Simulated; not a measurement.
```xyz
46
Lattice="5.0842 0.0014 0.0045 0.0010 5.0843 -0.0109 2.5463 -2.6197 25.3084" Properties=species:S:1:pos:R:3 pbc="T T T"
Si     0.3591     0.7612     4.2275
Si     3.6267     3.7827     0.8030
Si     2.8943     1.2636     2.4568
Si     0.7845     3.3073     6.0070
O      0.6032     1.7867     5.4635
O      1.3963     1.0011     3.0055
O      2.9784     2.8006     1.9388
O      3.9338     0.9550     3.6616
O      0.5152    -0.7558     4.7846
O      3.1976     0.2908     1.1550
Si     5.4263     0.7090    11.3455
Si     3.3247     3.7435     7.7868
Si     2.8911     1.2051     9.5758
Si     1.1074     3.2477    12.9738
O      0.5574     1.6862    12.6557
O      1.3742     1.0870    10.1493
O      3.0906     2.7184     9.0242
O      3.9184     0.8900    10.7902
O      4.8502     3.5880     7.2466
O      0.5474    -0.8269    11.8298
O      2.3086     3.4655     6.5496
O      3.1063     0.1768     8.3363
La     5.8029     0.9952    15.3337
La     3.1689     3.5208    15.4827
O      5.5626     3.5939    14.4838
O      2.6855    -1.8752    13.2055
Hf     3.0314     1.0998    18.0194
Hf     5.8229    -1.5253    18.4202
O      4.1880     2.8277    17.4825
O      3.6431     0.8071    15.7088
O      6.7298     2.2985    16.9133
O      6.8350    -0.2848    17.0553
Hf     5.8204     1.0211    20.6725
Hf     3.0267    -1.4376    21.0643
O      7.2049     2.3097    19.4532
O      7.2035    -0.2321    19.6379
O      4.7837     2.8813    20.2854
O      4.7839     0.3339    18.7944
La     8.2411     0.9850    23.5965
La     5.7988    -1.5316    23.7691
O      4.1773     0.2993    21.5878
O      6.8266     2.2670    22.0411
O      6.7195    -0.2382    22.1735
O      5.5265     0.9380    24.5890
O      2.6602     0.9884    25.9013
O      3.6414    -1.7163    23.3835
```

The first 22 atoms are the substrate (SiO2-cr), the rest the film (HfO2-t).

Level of theory: PBE (plane waves to 420 eV, PAW). No spin–orbit coupling; PBE gaps are too small against experiment. Its k-point mesh 5×5×1, Fermi–Dirac width 0.05 eV.

Problem. Describe the bonding at the interfaces.

Solution. A periodic stack without vacuum, tetragonal HfO2 (1 1 0) on alpha cristobalite (0 0 1), 2 La on Hf sites and one O taken out at each interface, 2 anions of the cut taken off so that formal charges cancel (film strained to the substrate, faces as cut): substrate slab Si8O14, film La4O16Hf4, surface cells [[0, 1], [-1, 0]] and [[0, -1], [1, 0]], film strained by -3.4 and -0.3 %, faces Si/Si and O/O as cut (like faces can put a slab off its formula).
```
Item                                                                                               Result
--------------------------------------------------------------------------------  -----------------------
interface area                                                                                    25.8 Å²
period                                                                                            25.30 Å
gaps between the outermost planes at the two interfaces                                   0.22 and 0.21 Å
La–Si contacts across the interfaces within 1.22 times the sum of covalent radii           6, mean 3.41 Å
O–Si contacts across the interfaces within 1.22 times the sum of covalent radii            4, mean 1.63 Å
La–O contacts across the interfaces within 1.22 times the sum of covalent radii            2, mean 2.79 Å
spin-polarised check at this geometry                                             falls back to no moment
```
